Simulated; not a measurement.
Terminations of the (0001) surface of 4H silicon carbide (Si plane on top), measured from the surface 'H on every top atom'. Atoms come from or go to: Al: fcc Al, As: rhombohedral As, B: alpha boron, Bi: rhombohedral Bi, C: graphite, Cl: ½ Cl2(g), H: ½ H2(g), I: ½ I2(g), Pb: fcc Pb, Sb: rhombohedral Sb, Si: silicon. ΔE is the energy of forming the row's surface from that one (negative: more stable at these reservoirs); the vacuum level's shift is aligned on the shared bottom. No zero-point or thermal terms. These are constructed structures in small cells; real faces may alloy, dewet or reconstruct in larger ones, and not all known structures of the face are among them. Slabs of about 10 Å, Fermi-Dirac smearing of 0.025 eV. Bottom of the slabs: H caps. Relaxed from the named starts with such symmetry as they have, on meshes of like density; energies extrapolated to zero smearing; spin only where a row says so; no spin-orbit coupling, no U. Brackets mark spin-polarised runs, whose order is one that fits the cell. Where a second, spin-polarised start was run, the lower counts. A dash marks a value that is undefined for that row (no clear gap, or no work function of a gapped slab) or was not read reliably on its mesh.

All values below come from PBE (plane waves to 420 eV, PAW).

| surface | atoms added per 1x1 | ΔE per 1x1 (eV) | slab gap (eV) | shift of the vacuum level (eV) | work function (eV) |
|---|---|---|---|---|---|
| (√3x√3)R30° Bi adatom at H3 | +0.333 Bi, -1 H | 0.84 | [?] | -0.60 | – |
| (√3x√3)R30° C adatom at H3 [spin, 1.0 μB a cell] | +0.333 C, -1 H | 2.05 | 0.77 | 0.16 | – |
| full Sb adlayer on top sites | -1 H, +1 Sb | 0.44 | – | -0.40 | – |
| Cl on every top atom | +1 Cl, -1 H | [?] | – | 0.78 | – |
| full As adlayer on top sites [spin start, no net moment] | +1 As, -1 H | 0.32 | – | -0.05 | – |
| I on every top atom | -1 H, +1 I | [?] | – | -1.24 | 2.14 |
| full Si adlayer on top sites [spin, 0.1 μB a cell] | -1 H, +1 Si | 1.43 | – | -0.05 | – |
| (√3x√3)R30° Al adatom at H3 | +0.333 Al, -1 H | 1.25 | 1.33 | -1.27 | – |
| (√3x√3)R30° B adatom at H3 | +0.333 B, -1 H | [?] | 1.21 | -0.27 | – |
| (√3x√3)R30° Al adatom at T4 | +0.333 Al, -1 H | 1.04 | 1.80 | -1.09 | – |
| (√3x√3)R30° C adatom at T4 [spin, 0.7 μB a cell] | +0.333 C, -1 H | [?] | – | -0.27 | 3.31 |
| (√3x√3)R30° Pb adatom at H3 [spin, 1.0 μB a cell] | -1 H, +0.333 Pb | 1.14 | – | -0.80 | – |

Fill in the missing entries.


- (√3x√3)R30° Bi adatom at H3, slab gap (eV): 1.75
- Cl on every top atom, ΔE per 1x1 (eV): -1.13
- I on every top atom, ΔE per 1x1 (eV): 1.69
- (√3x√3)R30° B adatom at H3, ΔE per 1x1 (eV): 1.82
- (√3x√3)R30° C adatom at T4 [spin, 0.7 μB a cell], ΔE per 1x1 (eV): 2.09
